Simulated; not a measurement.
Starting geometry of a relaxation of a model of amorphous Si$_{24}$O$_{46}$F$_{4}$, as a machine-learned potential (CHGNet) left it. It is a model cell: composition and starting density were chosen by hand, and all elements were melted together.

```
CELL_PARAMETERS angstrom
     10.53231     0.00000     0.00000
      0.00000    10.53231     0.00000
      0.00000     0.00000    10.53231
ATOMIC_POSITIONS crystal
  Si 0.19516 0.78888 0.00185
  Si 0.31049 0.99973 0.06873
  Si 0.53418 0.03336 0.57659
  Si 0.84203 0.72486 0.38794
  Si 0.34457 0.33952 0.00055
  Si 0.53572 0.05498 0.08538
  Si 0.34911 0.64232 0.53576
  Si 0.81630 0.46138 0.50895
  Si 0.78924 0.31653 0.76470
  Si 0.95722 0.46916 0.93859
  Si 0.12291 0.36149 0.15775
  Si 0.27815 0.57180 0.09727
  Si 0.00768 0.95404 0.48552
  Si 0.94834 0.21862 0.36336
  Si 0.51524 0.51403 0.46131
  Si 0.54754 0.38820 0.22277
  Si 0.14204 0.98964 0.84265
  Si 0.27482 0.91018 0.58653
  Si 0.67606 0.12980 0.31461
  Si 0.47914 0.76022 0.00058
  Si 0.53250 0.20871 0.82897
  Si 0.66592 0.84368 0.76458
  Si 0.71379 0.63035 0.13646
  Si 0.88229 0.03375 0.74564
  O  0.62203 0.73545 0.07677
  O  0.93704 0.84726 0.39527
  O  0.39757 0.27094 0.87240
  O  0.05657 0.27259 0.26600
  O  0.64570 0.50272 0.18706
  O  0.32489 0.76698 0.62173
  O  0.01684 0.10473 0.44458
  O  0.81162 0.68935 0.23998
  O  0.61564 0.08732 0.45255
  O  0.09823 0.85228 0.90104
  O  0.46416 0.35018 0.10023
  O  0.82950 0.13715 0.30404
  O  0.62937 0.26726 0.26806
  O  0.40803 0.65743 0.11395
  O  0.15427 0.90379 0.49018
  O  0.58003 0.11928 0.95242
  O  0.42220 0.51133 0.59104
  O  0.86707 0.35120 0.89300
  O  0.21628 0.27557 0.06540
  O  0.39581 0.10776 0.14054
  O  0.39274 0.99208 0.52694
  O  0.60386 0.91127 0.63959
  O  0.55831 0.79611 0.86280
  O  0.02095 0.56064 0.84587
  O  0.00598 0.42294 0.07758
  O  0.82240 0.42386 0.65850
  O  0.92937 0.95569 0.61972
  O  0.30467 0.48529 0.96909
  O  0.88375 0.59611 0.46594
  O  0.00937 0.06751 0.82958
  O  0.66427 0.48130 0.47901
  O  0.63560 0.03240 0.19817
  O  0.46250 0.42393 0.34680
  O  0.51534 0.13431 0.69430
  O  0.45851 0.91821 0.05270
  O  0.24631 0.05377 0.93995
  O  0.88584 0.34215 0.43554
  O  0.22168 0.98058 0.71234
  O  0.77706 0.94245 0.81692
  O  0.15281 0.66216 0.07395
  O  0.21705 0.89364 0.12392
  O  0.82142 0.17295 0.71226
  O  0.22056 0.47481 0.20808
  O  0.33208 0.77306 0.92734
  O  0.46323 0.66125 0.42720
  O  0.63895 0.31753 0.80449
  F  0.71025 0.77386 0.44657
  F  0.21350 0.60300 0.47856
  F  0.73861 0.71871 0.71517
  F  0.80870 0.57752 0.02195
```

Method: PBE, scalar-relativistic without spin-orbit coupling (plane waves to 420 eV, PAW). Sampling: the zone centre alone; Fermi-Dirac width 0.02 eV; no spin polarisation. The cell may change its shape at fixed volume.

Bonds are counted up to Si-Si 2.60 Å, Si-O 1.96 Å, Si-F 2.02 Å, O-O 1.58 Å, O-F 1.48 Å, F-F 1.37 Å. Two cations that share two anions don't count as bonded, nor two that share one unless they lie closer than Si-Si 2.38 Å.

Q: What does the relaxation do?

A: The energy falls by 13 meV/atom in 18 steps, and the largest force component goes from 0.60 to 0.012 eV/Å. The run converged. Stress components of up to 0.1 GPa stay. Mean coordination at one set of cut-offs (metal atoms count anions alone where O, N, F or Cl are present): Si 4.00 to 4.00, O 2.00 to 2.00, F 1.00 to 1.00. A later run seeded with moments lost them.

Q: Which 6 atoms move most, and how (Å, apart from the cell's own change and a common shift)?

A: 
```csv
atom,dx,dy,dz
F74,0.04,0.46,-0.06
Si10,0.35,-0.21,-0.20
O48,0.39,-0.06,-0.12
O34,-0.19,-0.06,0.35
O42,0.28,-0.10,-0.19
O62,-0.10,-0.31,0.11
```
